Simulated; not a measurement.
System: TaSi₂ (P6₄22, No. 181). Method: PBE (plane waves, PAW).

Numerical settings: plane-wave cutoff 520 eV, scalar-relativistic PAW data made under PBE.

Computed at the level's own relaxed cell.

### Question
Give the computed lattice parameter a and c axis length.

### Answer

- lattice parameter a: 4.807 Å
- c axis length: 6.597 Å

Spin–orbit coupling is not included.

Computed values are for the static lattice.

Cost on a shared machine: about 3 core-minutes (a rough figure).

The program is a first-principles code.
